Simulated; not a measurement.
```
CELL_PARAMETERS angstrom
      4.07765     0.00000     0.00000
      0.00000     5.75065     0.00000
      0.00000     0.00000    29.52358
ATOMIC_POSITIONS crystal
  Ga 0.00000 0.00161 0.00080
  P  0.50000 0.23334 0.00093
  Ga 0.50000 0.49614 0.06415
  P  0.00000 0.73664 0.06386
  Ga 0.00000 0.99463 0.12855
  P  0.50000 0.23821 0.12863
  Ga 0.50000 0.49414 0.19334
  P  0.00000 0.73813 0.19334
  Ga 0.00000 0.99463 0.25813
  P  0.50000 0.23821 0.25805
  Ga 0.50000 0.49614 0.32253
  P  0.00000 0.73664 0.32282
  Ga 0.00000 0.00161 0.38588
  P  0.50000 0.23334 0.38575
  In 0.50000 0.48993 0.45713
  As 0.00000 0.77235 0.45704
  In 0.00000 0.99422 0.53582
  As 0.50000 0.27286 0.53636
  In 0.50000 0.49593 0.61476
  As 0.00000 0.77332 0.61471
  In 0.00000 0.99603 0.69334
  As 0.50000 0.27330 0.69334
  In 0.50000 0.49593 0.77191
  As 0.00000 0.77332 0.77196
  In 0.00000 0.99422 0.85085
  As 0.50000 0.27286 0.85031
  In 0.50000 0.48993 0.92954
  As 0.00000 0.77235 0.92964
```

All values below come from PBE (plane waves to 420 eV, PAW). No spin–orbit coupling; PBE gaps are too small against experiment. Its k-point mesh 8×6×1, Fermi–Dirac width 0.01 eV.

Task: This cell holds two materials in layers. Name them, and give its gap.

Result: A (110) superlattice of 7 layers of GaP and 7 of InAs (both in the zinc blende type), in-plane lattice that of Ge; the cell holds Ga7P7In7As7; the substrate's cell, relaxed on its own mesh, departs from cubic by 0.3 %.
| Item | Value |
|---|---|
| strain of bulk GaP held on this lattice, in plane and along the normal | +4.73 and +4.44 %, then -1.78 % |
| strain of bulk InAs held on this lattice, in plane and along the normal | -6.79 and -7.05 %, then +6.08 % |
| PBE gap of the superlattice over the mesh and listed points off it | under 0.05 eV |
